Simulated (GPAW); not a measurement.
Input and output of a self-consistent single point for ZrCl3 (P6_3/mcm, 8 atoms in the cell) (GPAW).

Computed with LDA (Perdew-Wang 92), GPAW PAW datasets LDA (gpaw-data 1.0.1) (plane waves; GPAW).

The change in words: lattice scaled by 0.98. Reference geometry:
```yaml
crystal:
  lattice:
    - [6.53576, 0.00000, 0.00000]
    - [-3.26788, 5.66013, 0.00000]
    - [0.00000, 0.00000, 6.04864]
  atoms:
    - { symbol: Zr, position: [0.00000, 0.00000, 0.50000] }
    - { symbol: Zr, position: [0.00000, 0.00000, 0.00000] }
    - { symbol: Cl, position: [0.68589, 0.00000, 0.75000] }
    - { symbol: Cl, position: [0.31411, 0.00000, 0.25000] }
    - { symbol: Cl, position: [0.68589, 0.68589, 0.25000] }
    - { symbol: Cl, position: [0.31411, 0.31411, 0.75000] }
    - { symbol: Cl, position: [0.00000, 0.68589, 0.75000] }
    - { symbol: Cl, position: [0.00000, 0.31411, 0.25000] }
```

Reference input (self-consistent single point, DFT LDA (Perdew-Wang 92), plane waves, GPAW PAW datasets LDA (gpaw-data 1.0.1)): mode = pw; ecut = 550 eV; xc = LDA; kpts = 5 5 5; mesh shift (steps) = 0 0 0; occupations.name = methfessel-paxton; occupations.width = 0.1 eV; occupations.order = 0; nbands = -14; convergence.density = 1e-05 e/electron; symmetry.symmorphic = false; symmetry.tolerance = 0.0005. This run's input differs from it in these lines:

```diff
@@ -5,5 +5,5 @@
 atoms = Atoms(['Zr', 'Zr', 'Cl', 'Cl', 'Cl', 'Cl', 'Cl', 'Cl'],
-              cell=[[6.535760, 0.000000, 0.000000],
-                    [-3.267880, 5.660134, 0.000000],
-                    [0.000000, 0.000000, 6.048640]],
+              cell=[[6.405045, 0.000000, 0.000000],
+                    [-3.202522, 5.546931, 0.000000],
+                    [0.000000, 0.000000, 5.927667]],
               scaled_positions=[[0.000000, 0.000000, 0.500000],
```

Log, with long lists cut:

```
     iter     time        total  log10-change:
                         energy   eigst   dens
iter:   1 --:--:--   -44.892332
iter:   2 --:--:--   -45.097149   -0.45  -1.28
iter:   3 --:--:--   -45.082428   -1.05  -1.28
iter:   4 --:--:--   -44.418569   -1.59  -1.29
iter:   5 --:--:--   -44.726401   -1.07  -1.49
   [... 4 lines left out ...]
iter:  10 --:--:--   -44.444366   -3.04  -1.67
iter:  11 --:--:--   -44.242036   -2.15  -1.68
iter:  12 --:--:--   -44.193134   -2.35  -1.94
iter:  13 --:--:--   -44.191123   -3.11  -2.28
iter:  14 --:--:--   -44.192874c  -3.17  -2.33
iter:  15 --:--:--   -44.190488c  -4.42  -2.59
iter:  16 --:--:--   -44.188915c  -3.87  -2.68
iter:  17 --:--:--   -44.190849c  -3.38  -2.90
iter:  18 --:--:--   -44.187691c  -3.74  -2.64
   [... 6 lines left out ...]
iter:  25 --:--:--   -44.187707c  -6.65  -3.75
iter:  26 --:--:--   -44.187705c  -6.48  -4.04
iter:  27 --:--:--   -44.187706c  -7.23  -4.42
iter:  28 --:--:--   -44.187705c  -7.27  -4.38
iter:  29 --:--:--   -44.187706c  -7.50c -4.73
iter:  30 --:--:--   -44.187705c  -7.86c -4.65
iter:  31 --:--:--   -44.187705c  -8.65c -4.83
iter:  32 --:--:--   -44.187705c  -9.12c -4.88
iter:  33 --:--:--   -44.187705c  -8.81c -4.92
iter:  34 --:--:--   -44.187705c  -9.10c -5.03c
Converged after 34 iterations.

Dipole moment: (-0.000000, 0.000000, 0.000000) |e|*Ang

Energy contributions relative to reference atoms: (reference = -270687.903191)

Kinetic:        +39.062234
Potential:      -42.909887
External:        +0.000000
XC:             -41.075878
Entropy (-ST):   -0.000198
Local:           +0.735926
SIC:             +0.000000
--------------------------
Free energy:    -44.187804
Extrapolated:   -44.187705

Showing only first 2 kpts
 Kpt  Band  Eigenvalues  Occupancy
  0    31      0.59274    2.00000
  0    32      2.98460    2.00000
  0    33      5.18705    0.00000
  0    34      5.18706    0.00000

  1    31      0.57953    2.00000
  1    32      3.36311    2.00000
  1    33      5.16753    0.00000
  1    34      5.16753    0.00000

Fermi level: 4.57073

Gap: 0.427 eV
Transition (v -> c):
   [... lines left out ...]
Direct gap: 0.604 eV
   [... lines left out ...]
  2 Cl   -0.14633    0.00000    0.00000
  3 Cl    0.14633    0.00000    0.00000
  4 Cl   -0.07316   -0.12672    0.00000
  5 Cl    0.07316    0.12672    0.00000
  6 Cl    0.07316   -0.12672    0.00000
  7 Cl   -0.07316    0.12672   -0.00000

Stress tensor:
     0.002207    -0.000000     0.000000
    -0.000000     0.002207     0.000000
     0.000000     0.000000    -0.000273
Stress (GPa, Voigt): [ 0.3537  0.3537 -0.0437  0.      0.     -0.    ]
```

The run converged in 34 iterations. GPAW prints stress with tension positive. Against the reference run the free energy goes down by 18.3 meV/atom, the pressure goes from -3.64 to -0.22 GPa and the largest force goes from 0.522 to 0.146 eV/Å.

The starting cell comes from a database of computed structures (which also holds hypothetical and non-ambient phases and stackings), without a prior relaxation at this level. For this run, on top of that: lattice scaled by 0.98. The log's line on a gap gives a spacing of levels on this mesh, which the program prints for metals too.

Cost on one core of a shared machine: roughly 3 min.
